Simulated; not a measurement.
**SnO, stacking variants**

The reference is SnO in the litharge type structure (space group P4/nmm, No. 129; a = 3.770 Å, c = 4.560 Å; layered, stacked along the Cartesian z axis).

Each stacking is hypothetical and relaxed in cell and atoms, but kept its starting symmetry, so the layers could not slide back to the litharge stacking. They moved apart instead: the layer spacing is 4.56 Å in the base, 6.59 Å for the shift [1/2, 1/2] and 5.41 Å for [1/2, 0], where the layers also distorted in plane. The gaps reflect these changes as well as the shift; a/√3 is a third of the long diagonal of a hexagonal layer's cell, and shifts in brackets are in units of the in-plane vectors.

Levels (PAW): PBEsol-D3(BJ) (420 eV, no spin-orbit coupling); r2SCAN (500 eV, spin-orbit coupling left out); HSE06 (420 eV, no spin-orbit coupling).

Band gaps by level, all at the geometries relaxed with PBEsol-D3(BJ):

| case | PBEsol-D3(BJ) | r2SCAN | HSE06 |
|---|---|---|---|
| base | zero | zero | – |
| one layer a cell, next layer shifted by [1/2, 1/2], start I4/mmm | 1.96 eV | [?] | [?] |
| one layer a cell, next layer shifted by [1/2, 0], start Cmcm | 0.47 eV | 0.62 eV | [?] |

Q: Complete the table.

A: 
- one layer a cell, next layer shifted by [1/2, 1/2], start I4/mmm, r2SCAN: 2.21 eV
- one layer a cell, next layer shifted by [1/2, 1/2], start I4/mmm, HSE06: 2.72 eV
- one layer a cell, next layer shifted by [1/2, 0], start Cmcm, HSE06: 0.97 eV

Single points use the geometry relaxed with PBEsol-D3(BJ). HSE06 gaps are upper bounds (no full band path). No phonon test of stability was made. All final runs are without spin polarisation. A zero or small gap of SnO can be the functional's error rather than a property of the material.
